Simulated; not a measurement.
DFT, PBE, plane waves, the program's default PAW files: fcc Al (Al32), 32 atoms. Basis and mesh were picked for this test and aren't claimed converged.

```yaml
cell: 8.10, 8.10, 8.10 Å; 90, 90, 90°
task: single point
k mesh: 8×8×8
hamiltonian.xc: pbe
kind_of_files: paw
scf.occupations.method: fermi_dirac
scf.occupations.width: 0.1 eV
output.forces: true
crystal.symmetry.detect: false
crystal.symmetry.time_reversal: false
memory maximum (--max-ram): 200GiB
accuracy: medium (default)
basis.precision: auto (default)
basis.xc_grid: 2 (default)
scf.eigensolver.kind: auto (default)
scf.mixing.algorithm: auto (default)
scf.mixing.preconditioner: auto (default)
scf.convergence.dr2_threshold: 5.31441e-07 (default)
scf.lower_state_search: light (default)
k-points after symmetry: 512
bands_at_the_start: 80
electrons: 96
plane waves at Γ: 10395
cutoff (eV): 420
FFT grid: 60×60×60
symmetry_operations: 1
```

Machine: one whole node, Arm Neoverse V2, 96 cores on 1 socket, no SMT, 1 L3 cache group; 94 cores' worth of CPU time may be used.

Run on 32 threads, it takes 49 s from launch to exit:

```bash
OMP_NUM_THREADS=32 DFT_TIMINGS=1 dft run --backend cpu --threads 32 --max-ram 200GiB --events-out run.ndjson --runs-dir run.runs --progress --plain run.yaml
```

From its output:

```
precision: basis.precision auto
Crystal: 32 atoms, lattice volume = 531.441 Å³
Basis set: ecut = 420 eV, 10395 PW (Γ), exchange–correlation on 120×120×120 points (8 copies of the dense FFT grid, shifted against one another)
Bands: 80, of which v1, the nominal top of the filled ones, is band 48 counted from 1 (47 counted from 0)
Symmetry: 1 space group operations
k-points: 512
Initial density: superposition of atomic densities (neutral atoms: chi_scale 0, normalization atom), corrected by the library's trained network
Initial wavefunctions: pseudopotential atomic-orbital guess
Eigensolver: davidson (32 slots)
Real-arithmetic eigensolve: used at k-points that are their own negatives
Memory: 19.30 GiB modelled of 181.82 GiB budget (scf loop, 11 %)
Memory: 8.39 GiB modelled of 181.82 GiB budget (cold-start seed, 5 %)
Memory: 9.88 GiB modelled of 181.82 GiB budget (energy derivatives, 5 %)
all-band conjugate gradients solve this SCF's bands
preconditioner: auto → Kerker
...
── phase timings ───────────────────────
phase                  total
diag                 39.746s
density               4.642s
forces                1.836s
complement_search     1.773s
mixing                0.049s
potential             0.040s
fermi                 0.023s
energy_assemble       0.015s
xc_out                0.013s
energy                0.010s
paw_out               0.004s
hubbard               0.000s
efg                   0.000s
work_function         0.000s
charged_cell          0.000s
Σ                    48.151s
```

Each time is the median wall time of two to five repeats, run one at a time on the otherwise empty machine; start-up is included. Unless noted, each process is bound to its own block of adjacent cores. The times hold for this build (release build for Arm (Neoverse V2), one process with threads). Scratch files lie in a memory file system.

Question: Read the timing block: which change would cut the largest part, on the same cores and with the result kept within 1.0 meV/atom in energy?

Answer: The largest part is band solves (diag), 81 % of the time from launch to exit. The iterations made 563245 applications of H to a band, on 512 k-points in 32 slots. One change that relieves it (others may too): going from crystal.symmetry.detect = false, crystal.symmetry.time_reversal = false, kpoints.mp_grid.shift = not set to crystal.symmetry.detect = auto (default), crystal.symmetry.time_reversal = not set, kpoints.mp_grid.shift = [0.5, 0.5, 0.5], the fastest among the values tried that keep the result: 49 s to 2.0 s (24× as fast). The largest move is in band solves (diag): 40 s to 1.3 s. The band solves carry the change: the iterations make 563245 against 22034 applications of H to a band, at 0.071 against 0.059 ms of diag time each (k-points 512 to 20). What the program resolved moves too: eigensolver slots from 32 to 20. Applications of H to a band go from 573771 to 22622. These two results differ by: energy 0.75 meV/atom. Others tried: kpoints.mp_grid.shift = not set, crystal.symmetry.detect = auto (default), crystal.symmetry.time_reversal = not set (3.7 s); kpoints.mp_grid.shift = not set, crystal.symmetry.detect = false, crystal.symmetry.time_reversal = not set (25 s).

Keys are those of the program.
